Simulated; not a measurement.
Start of a relaxation of MoS2 on WS2 (WS2 trigonal-prismatic (1H); MoS2 trigonal-prismatic (1H); facing atoms over hollows or bridges; layers strained to one cell):

```xyz
6
Lattice="3.1594 0.0000 0.0000 -1.5797 2.7361 0.0000 0.0000 0.0000 27.3600" Properties=species:S:1:pos:R:3 pbc="T T T"
S      1.5797     0.9120     9.0000
W      0.0000     1.8241    10.5700
S      1.5797     0.9120    12.1400
S      0.0000     1.8241    15.2400
Mo     0.0000     0.0000    16.8000
S      0.0000     1.8241    18.3600
```

Calculation: PBE+D3(BJ) (plane waves to 420 eV, PAW). Spin–orbit coupling is left out; the runs are not spin-polarised. Its k-point mesh 12×12×1, Fermi–Dirac width 0.01 eV. A dipole correction is on.

Held fixed: the whole cell; free forces relaxed under 0.012 eV/Å.

**Question.** What does it relax into, and how much energy is released?

**Answer.** The energy falls by 0.009 eV, and the end has space group P3m1, which the start had and the run cannot lower; the largest move of an atom within the cell is 0.103 Å (S3).

```xyz
6
Lattice="3.1594 0.0000 0.0000 -1.5797 2.7361 0.0000 0.0000 0.0000 27.3600" Properties=species:S:1:pos:R:3 pbc="T T T"
S      1.5797     0.9120     9.0940
W      0.0000     1.8241    10.6694
S      1.5797     0.9120    12.2429
S      0.0000     1.8241    15.1382
Mo     0.0000     0.0000    16.7000
S      0.0000     1.8241    18.2656
```
